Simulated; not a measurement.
A stack in vacuum: In-slab (√3×√3) on WS2 (√3×√3), started at parallel, shifted by (1/3,2/3) (In-slab: four atomic layers of In; WS2 trigonal-prismatic (1H); the planes next to the gap being S below and In above; layers strained to one cell); the local minimum reached from a spacing of 2.9 Å, and another start can end elsewhere.

Calculation: PBE+D3(BJ) (plane waves to 420 eV, PAW). Spin–orbit coupling is left out; with elements this heavy it can move edges by tenths of an eV. Its k-point mesh 9×9×1, Fermi–Dirac width 0.05 eV. A dipole correction is on.

Q: Predict its spacing, binding and band alignment.

A: 
```
Quantity                                                                                                                   Value
--------------------------------------------------------------------------------------------------------------  ----------------
gap between facing atomic planes                                                                                          3.16 Å
step of the vacuum level across the stack (top less bottom)                                                             -0.42 eV
in-plane strain of In-slab against the same thin slab relaxed alone                                                       -4.6 %
interaction energy of the frozen layers                                                                             -32.7 meV/Å²
interaction energy without the D3 term at this geometry                                                              +3.0 meV/Å²
work functions of the lower and upper faces                                                                     4.29 and 3.87 eV
electron and hole barriers of WS2, by shifting the isolated sheet's edges rigidly with the potential inside it  0.51 and 1.41 eV
work function of In-slab alone, frozen and strained as in the stack                                                      3.89 eV
electron barrier by the Schottky–Mott rule, from the layers frozen as in the stack                                       0.14 eV
```
